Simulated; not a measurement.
Related cells compared by their Bader charge of Si.

Cell A: a slab of Al2O3 (corundum, R-3c) cut along (0001), 104 atoms, hexagonal cell of 9.56 Å (79.1 Å²), symmetry P1 within 0.02 Å, 13.4 Å thick under 16 Å of vacuum, in-plane vectors held at the crystal's; planes from bottom to top: H7 | H5O12 | Al8 | O12 | Al4 × 2 | O12 | Al8 | H5O12 | H7 | Cl4 | Si2 | Cl2; added, foreign or displaced atoms, above the top plane and below the bottom plane and within the planes: 15 times H bound to 1 O at 0.97 Å; seven times H bound to 1 O at 0.98 Å; two times H bound to 1 O at 0.96 Å; Si2Cl6 with no bond to the solid; spin state with PBE: run without spin, k-point mesh 3×3×1.
```yaml
crystal:
  lattice:
    - [9.55798, 0.00000, 0.00000]
    - [-4.77899, 8.27745, 0.00000]
    - [0.00000, 0.00000, 29.86299]
  atoms:
    - { symbol: Al, position: [0.16682, 0.35244, 0.48890] }
    - { symbol: Al, position: [0.00550, 0.01889, 0.33176] }
    - { symbol: Al, position: [0.16772, 0.35000, 0.40125] }
    - { symbol: Al, position: [0.00179, 0.01733, 0.41903] }
    - { symbol: Al, position: [0.33778, 0.18276, 0.34134] }
    - { symbol: Al, position: [0.33836, 0.18544, 0.47698] }
    - { symbol: O, position: [0.17088, 0.19700, 0.44684] }
    - { symbol: O, position: [0.34101, 0.35384, 0.51820] }
    - { symbol: O, position: [0.01230, 0.34716, 0.44608] }
    - { symbol: O, position: [0.32176, 0.50526, 0.44669] }
    - { symbol: O, position: [0.17808, 0.52509, 0.51841] }
    - { symbol: O, position: [0.99811, 0.18907, 0.51959] }
    - { symbol: O, position: [0.84917, 0.03201, 0.29944] }
    - { symbol: O, position: [0.98844, 0.84366, 0.30052] }
    - { symbol: O, position: [0.17714, 0.18213, 0.30290] }
    - { symbol: O, position: [0.84605, 0.86029, 0.37278] }
    - { symbol: O, position: [0.15653, 0.01647, 0.37304] }
    - { symbol: O, position: [0.00137, 0.16942, 0.37368] }
    - { symbol: H, position: [0.31486, 0.30950, 0.54823] }
    - { symbol: H, position: [0.07180, 0.51720, 0.51938] }
    - { symbol: H, position: [0.00828, 0.09198, 0.52066] }
    - { symbol: H, position: [0.76014, 0.92138, 0.29916] }
    - { symbol: H, position: [0.94145, 0.83992, 0.27157] }
    - { symbol: H, position: [0.19713, 0.17471, 0.27162] }
    - { symbol: Al, position: [0.16413, 0.85257, 0.48814] }
    - { symbol: Al, position: [0.99811, 0.51357, 0.33088] }
    - { symbol: Al, position: [0.16745, 0.84889, 0.40069] }
    - { symbol: Al, position: [0.00047, 0.51542, 0.41841] }
    - { symbol: Al, position: [0.32826, 0.68132, 0.34125] }
    - { symbol: Al, position: [0.33032, 0.68555, 0.47792] }
    - { symbol: O, position: [0.16606, 0.69739, 0.44604] }
    - { symbol: O, position: [0.32760, 0.84580, 0.51803] }
    - { symbol: O, position: [0.01090, 0.84993, 0.44696] }
    - { symbol: O, position: [0.32116, 0.00449, 0.44613] }
    - { symbol: O, position: [0.17992, 0.02895, 0.51859] }
    - { symbol: O, position: [0.99383, 0.68723, 0.51745] }
    - { symbol: O, position: [0.83516, 0.52765, 0.30061] }
    - { symbol: O, position: [0.98602, 0.34197, 0.30115] }
    - { symbol: O, position: [0.16886, 0.67273, 0.30069] }
    - { symbol: O, position: [0.84583, 0.36164, 0.37285] }
    - { symbol: O, position: [0.15457, 0.51708, 0.37390] }
    - { symbol: O, position: [0.99825, 0.67062, 0.37321] }
    - { symbol: H, position: [0.30830, 0.78949, 0.54630] }
    - { symbol: H, position: [0.23911, 0.04537, 0.54629] }
    - { symbol: H, position: [0.96893, 0.69997, 0.54796] }
    - { symbol: H, position: [0.88292, 0.57387, 0.27189] }
    - { symbol: H, position: [0.09055, 0.34684, 0.29887] }
    - { symbol: H, position: [0.17375, 0.77704, 0.29796] }
    - { symbol: Al, position: [0.67191, 0.34702, 0.48856] }
    - { symbol: Al, position: [0.50358, 0.01228, 0.33074] }
    - { symbol: Al, position: [0.66825, 0.35025, 0.40081] }
    - { symbol: Al, position: [0.50150, 0.01691, 0.41835] }
    - { symbol: Al, position: [0.83672, 0.18354, 0.34097] }
    - { symbol: Al, position: [0.83653, 0.17968, 0.47775] }
    - { symbol: O, position: [0.66990, 0.19415, 0.44636] }
    - { symbol: O, position: [0.83651, 0.33874, 0.51717] }
    - { symbol: O, position: [0.51451, 0.34983, 0.44602] }
    - { symbol: O, position: [0.82162, 0.50326, 0.44622] }
    - { symbol: O, position: [0.68358, 0.51754, 0.51974] }
    - { symbol: O, position: [0.49483, 0.19101, 0.51882] }
    - { symbol: O, position: [0.34146, 0.02497, 0.30104] }
    - { symbol: O, position: [0.47965, 0.83718, 0.29946] }
    - { symbol: O, position: [0.67401, 0.17564, 0.30084] }
    - { symbol: O, position: [0.34698, 0.86219, 0.37281] }
    - { symbol: O, position: [0.65738, 0.01591, 0.37282] }
    - { symbol: O, position: [0.50273, 0.17008, 0.37286] }
    - { symbol: H, position: [0.81630, 0.30222, 0.54786] }
    - { symbol: H, position: [0.57069, 0.49018, 0.52087] }
    - { symbol: H, position: [0.49276, 0.08741, 0.52061] }
    - { symbol: H, position: [0.37963, 0.07755, 0.27235] }
    - { symbol: H, position: [0.56314, 0.80840, 0.29574] }
    - { symbol: H, position: [0.70706, 0.15320, 0.27236] }
    - { symbol: Al, position: [0.66113, 0.84536, 0.48848] }
    - { symbol: Al, position: [0.49516, 0.51243, 0.33112] }
    - { symbol: Al, position: [0.66707, 0.84856, 0.40096] }
    - { symbol: Al, position: [0.49948, 0.51592, 0.41832] }
    - { symbol: Al, position: [0.83437, 0.68330, 0.34230] }
    - { symbol: Al, position: [0.83078, 0.68001, 0.47790] }
    - { symbol: O, position: [0.66594, 0.69348, 0.44636] }
    - { symbol: O, position: [0.82006, 0.83189, 0.51982] }
    - { symbol: O, position: [0.51214, 0.84973, 0.44641] }
    - { symbol: O, position: [0.82101, 0.00071, 0.44664] }
    - { symbol: O, position: [0.68118, 0.02183, 0.51908] }
    - { symbol: O, position: [0.48640, 0.69470, 0.51982] }
    - { symbol: O, position: [0.33161, 0.52255, 0.30207] }
    - { symbol: O, position: [0.48881, 0.34412, 0.29967] }
    - { symbol: O, position: [0.66663, 0.68178, 0.29944] }
    - { symbol: O, position: [0.34713, 0.36118, 0.37333] }
    - { symbol: O, position: [0.65574, 0.51775, 0.37235] }
    - { symbol: O, position: [0.49943, 0.66984, 0.37261] }
    - { symbol: H, position: [0.77422, 0.76857, 0.54677] }
    - { symbol: H, position: [0.74574, 0.03738, 0.54563] }
    - { symbol: H, position: [0.45609, 0.58227, 0.52457] }
    - { symbol: H, position: [0.34516, 0.56854, 0.27247] }
    - { symbol: H, position: [0.59357, 0.34844, 0.29889] }
    - { symbol: H, position: [0.67475, 0.63614, 0.27122] }
    - { symbol: Si, position: [0.46958, 0.20725, 0.65366] }
    - { symbol: Cl, position: [0.54180, 0.06611, 0.62123] }
    - { symbol: Cl, position: [0.41885, 0.13325, 0.71895] }
    - { symbol: Cl, position: [0.25941, 0.17618, 0.62520] }
    - { symbol: Si, position: [0.67109, 0.48421, 0.65206] }
    - { symbol: Cl, position: [0.58699, 0.61598, 0.61965] }
    - { symbol: Cl, position: [0.72752, 0.56690, 0.71657] }
    - { symbol: Cl, position: [0.87616, 0.51193, 0.62195] }
```

Cell B: a slab of Al2O3 (corundum, R-3c) cut along (0001), 104 atoms, hexagonal cell of 9.56 Å (79.1 Å²), symmetry P1 within 0.02 Å, 12.4 Å thick under 16 Å of vacuum, in-plane vectors held at the crystal's; planes from bottom to top: H6 | H6O12 | Al8 | O12 | Al4 × 2 | O12 | Al8 | H4O12 | H7 | Si | SiHCl5 | Cl, its two faces unlike (dipole correction applied); added, foreign or displaced atoms, above the top plane and below the bottom plane and within the planes: six times H bound to 1 O at 0.98 Å; 15 times H bound to 1 O at 0.97 Å; two times H bound to 1 O at 0.96 Å; Si2Cl5 bound through Si to 1 O at 1.61 Å; HCl with no bond to the solid; spin state with PBE: run without spin, k-point mesh 3×3×1.
```xyz
104
Lattice="9.5580 0.0000 0.0000 -4.7790 8.2775 0.0000 0.0000 0.0000 28.1037" Properties=species:S:1:pos:R:3 pbc="T T T"
Al    -0.0536     2.7766    14.5514
Al    -0.0258    -0.0001     9.8268
Al    -0.0390     2.7846    11.9225
Al    -0.0267     0.0278    12.4480
Al     2.3446     1.3770    10.1379
Al     2.3848     1.3621    14.2008
O      0.7323     1.5156    13.3083
O      1.5115     2.6857    15.6316
O     -1.5079     2.7580    13.2402
O      0.7139     4.0432    13.2916
O     -0.7754     4.2223    15.3763
O      8.6136     1.4450    15.4328
O      7.9618     0.1542     8.8866
O      5.4692     6.8276     8.9612
O      0.8202     1.3597     8.9799
O      4.0085     6.9891    11.0566
O      1.4421     0.0159    11.0800
O     -0.7539     1.2773    11.1018
H     -1.7550     4.1819    15.4070
H      9.1308     0.6111    15.4595
H      2.8756     7.5117     8.8612
H     -4.2632     6.6516     8.0300
H      1.0433     1.3492     8.0436
Al    -2.4385     6.9044    14.4845
Al    -2.4027     4.1762     9.7865
Al    -2.4220     6.9007    11.8855
Al    -2.4311     4.1464    12.4140
Al    -0.0611     5.5333    10.1215
Al    -0.0561     5.5242    14.1992
O     -1.6936     5.6430    13.2399
O     -0.8546     6.8289    15.4211
O     -3.9065     6.9023    13.2420
O     -1.6821     8.1844    13.2493
O      1.6099     0.0610    15.3340
O      6.2547     5.5594    15.3735
O      5.5541     4.2871     8.8720
O      7.8274     2.7112     8.9395
O     -1.5177     5.4819     8.9178
O      6.3939     2.8736    11.0664
O     -0.9453     4.1671    11.0932
O     -3.1741     5.4205    11.0745
H     -0.9741     6.3751    16.2711
H      1.8378     0.1691    16.2706
H      6.0051     5.7065    16.2959
H      5.3437     3.3389     8.7888
H     -0.7557     2.7303     8.8551
H     -1.9867     6.3350     8.8344
Al     4.7350     2.7899    14.5273
Al     4.7835    -0.0004     9.8106
Al     4.7514     2.7683    11.9083
Al     4.7458     0.0131    12.4228
Al     7.1715     1.4155    10.1458
Al     7.1364     1.3984    14.1880
O      5.4790     1.4958    13.2539
O      6.3663     2.7179    15.3340
O      3.2448     2.7664    13.2899
O      5.4599     4.0524    13.2461
O      4.0226     4.2268    15.4337
O      3.8289     1.4841    15.4568
O      3.1678     0.0718     8.9354
O      0.6410     6.8446     8.8723
O      5.5941     1.4108     8.8962
O     -0.7595     7.0258    11.0660
O      6.2364     0.0267    11.0573
O      4.0113     1.2957    11.0526
H      6.3679     2.4963    16.2745
H      3.0469     4.2955    15.3763
H      4.3292     0.6448    15.5523
H     -1.5569     8.6996     8.0366
H      1.5686     6.5897     8.7418
H      6.0564     1.1868     8.0716
Al     2.3270     6.9242    14.4989
Al     2.3243     4.1131     9.8164
Al     2.3603     6.9035    11.8929
Al     2.3467     4.1459    12.4316
Al     4.7498     5.4989    10.1494
Al     4.7378     5.5398    14.1926
O      3.0837     5.6338    13.2526
O      3.9294     6.8451    15.3874
O      0.8705     6.9067    13.2615
O      3.0837     8.1850    13.2505
O      6.4009     0.0735    15.4255
O      1.4863     5.5528    15.3952
O      0.7177     4.2148     8.9496
O      2.9825     2.6849     8.8574
O      3.1759     5.4903     8.8800
O      1.6179     2.8670    11.0847
O      3.8180     4.1390    11.0575
O      1.6119     5.4242    11.0561
H      3.8689     6.4293    16.2633
H      6.9037     0.2495    16.2357
H      1.1742     5.7307    16.2942
H      0.6335     4.5830     8.0600
H      3.9353     2.5087     8.7849
H      3.5572     5.1418     8.0581
Si     1.7000     2.7750    17.2254
Cl     0.3425     4.0390    18.1563
Cl     1.4125     0.9636    18.2230
Si     3.5287     3.6349    18.4587
Cl     5.4613     2.8529    18.3529
Cl     3.0242     3.2370    20.4188
Cl     3.6751     5.7065    18.4023
H     -2.6740     4.8343    18.6691
Cl     7.2486     6.0818    18.6624
```

Plane-wave PAW calculations with the program, its PAW set soft_1, cutoff 420 eV. The structures are at rest with PBE+D3(BJ), within the held lattices; other levels are single points on them. Neutral cells; Fermi-Dirac smearing of at most 0.05 eV in the solids, energies taken to zero width. The lattices are those relaxed with PBE+D3(BJ), so at other levels the solids can be strained. Cell A is relaxed from a start prepared with the learned potential CHGNet, cell B from one without such preparation, both on a coarser mesh till forces fall under 0.03 eV/Å. No structure search was made; lower ones may exist. Values are for these cell sizes. A dispersion term ran beside these levels; it doesn't touch the electrons. Electrons of density maxima off the nuclei are shared among the atoms. Mean over the atoms, with the range where they differ; positive means electrons lost.

### Question
Give the Bader charge of Si (e) at the level PBE, cell by cell.

### Answer
```csv
system,PBE
A,2.16
B,2.21 (1.99 to 2.43)
```

With PBE the value of B exceeds that of A by 0.05 e.
